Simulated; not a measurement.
# (Ge)7/(CuCl)7 zinc blende (110) superlattice on CuCl

A (110) superlattice of 7 layers of Ge and 7 of CuCl (both in the zinc blende type), in-plane lattice that of CuCl; the cell holds Ge14Cu7Cl7.

Levels used, each named beside its values: PBE (plane waves to 420 eV, PAW); HSE06 (plane waves to 420 eV, PAW); HSE06 with spin-orbit coupling (plane waves to 420 eV, PAW). Geometries and values that name no level are of the first. Values not marked SOC have no spin–orbit coupling; PBE gaps are too small against experiment. Its k-point mesh 8×6×1, Fermi–Dirac width 0.01 eV. HSE06 ran on meshes of its own (5×3×1); its edges and gaps are taken over the mesh and over extra points off it, mostly where PBE has its edges.

| Property | Value |
|---|---|
| period | 28.69 Å |
| in-plane lattice vector | 3.835 Å |
| strain of bulk Ge held on this lattice, in plane and along the normal | -5.85 %, then +4.21 % |
| PBE gap of the superlattice over the mesh and listed points off it | closed, bands overlapping by 0.6 eV |
| HSE06 gap of the superlattice over the mesh and listed points off it | closed, bands overlapping by 0.5 eV |
| HSE06+SOC gap of the superlattice over the mesh and listed points off it | closed, bands overlapping by 0.4 eV |

```
CELL_PARAMETERS angstrom
      3.83544     0.00000     0.00000
      0.00000     5.42382     0.00000
      0.00000     0.00000    28.69133
ATOMIC_POSITIONS crystal
  Ge 0.00000 0.99087 0.01077
  Ge 0.50000 0.25022 0.99423
  Ge 0.50000 0.42730 0.07524
  Ge 0.00000 0.70137 0.07730
  Ge 0.00000 0.93533 0.15122
  Ge 0.50000 0.20449 0.15040
  Ge 0.50000 0.43442 0.22481
  Ge 0.00000 0.70283 0.22481
  Ge 0.00000 0.93533 0.29840
  Ge 0.50000 0.20449 0.29922
  Ge 0.50000 0.42730 0.37438
  Ge 0.00000 0.70137 0.37233
  Ge 0.00000 0.99087 0.43886
  Ge 0.50000 0.25022 0.45540
  Cu 0.50000 0.51637 0.51801
  Cl 0.00000 0.78087 0.52596
  Cu 0.00000 0.04596 0.58877
  Cl 0.50000 0.29831 0.59184
  Cu 0.50000 0.55207 0.65796
  Cl 0.00000 0.80248 0.65772
  Cu 0.00000 0.04984 0.72481
  Cl 0.50000 0.30165 0.72481
  Cu 0.50000 0.55207 0.79167
  Cl 0.00000 0.80248 0.79191
  Cu 0.00000 0.04596 0.86085
  Cl 0.50000 0.29831 0.85778
  Cu 0.50000 0.51637 0.93162
  Cl 0.00000 0.78087 0.92366
```
